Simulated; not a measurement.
# Band offsets of ZnO against GaN

Offsets in eV, ZnO less GaN, by the potential line-up in superlattices of n layers of GaN and m of ZnO; lattices are PBE's; HSE06 edges stand on the PBE line-up; where a layer carries a field, the mean of both interfaces. Materials are held in the type named, stable or not.

Levels used, each named beside its values: PBE (plane waves to 420 eV, PAW); HSE06 (plane waves to 420 eV, PAW). Geometries and values that name no level are of the first. No spin–orbit coupling; PBE gaps are too small against experiment. HSE06 ran on meshes of its own (6×4×4, 4×4×6); its edges and gaps are taken over the mesh and over extra points off it, mostly where PBE has its edges.

```tsv
type and plane	in-plane lattice	n/m	interfaces	ΔEv PBE	ΔEc PBE	ΔEv HSE06	ΔEc HSE06
(1) wurtzite (10-10)	GaN -2 %	4/4	plain	-0.41	-1.53	-0.85	-1.53
(2) wurtzite (10-10)	GaN +3 %	4/4	plain	-0.47	-1.03	-0.92	-1.00
(3) wurtzite (10-10)	GaN	4/4	plain	-0.35	-1.33	-0.81	-1.32
(4) wurtzite (10-10)	GaN	5/5	plain	-0.37	-1.35	-0.82	-1.34
(5) wurtzite (10-10)	ZnO -1 %	4/4	plain	-0.39	-1.30	-0.85	-1.29
(6) wurtzite (10-10)	ZnO -3 %	4/4	plain	-0.40	-1.51	-0.85	-1.51
(7) wurtzite (10-10)	ZnO +1 %	4/4	plain	-0.47	[?]	-0.91	[?]
(8) wurtzite (10-10)	ZnO +2 %	4/4	plain	-0.50	-1.01	-0.94	-0.98
(9) wurtzite (10-10)	ZnO	3/3	plain	-0.49	-1.24	-0.95	-1.22
(10) wurtzite (10-10)	ZnO	4/4	plain	-0.46	[?]	-0.91	[?]
(11) wurtzite (11-20)	GaN	7/7	plain	-0.42	-1.39	-0.87	-1.38
(12) wurtzite (11-20)	ZnO	7/7	plain	-0.50	-1.24	-0.95	-1.22
```

Task: Some entries are withheld; supply them.

Result: 
- (7) wurtzite (10-10), ΔEc PBE: -1.09
- (7) wurtzite (10-10), ΔEc HSE06: -1.07
- (10) wurtzite (10-10), ΔEc PBE: -1.20
- (10) wurtzite (10-10), ΔEc HSE06: -1.18
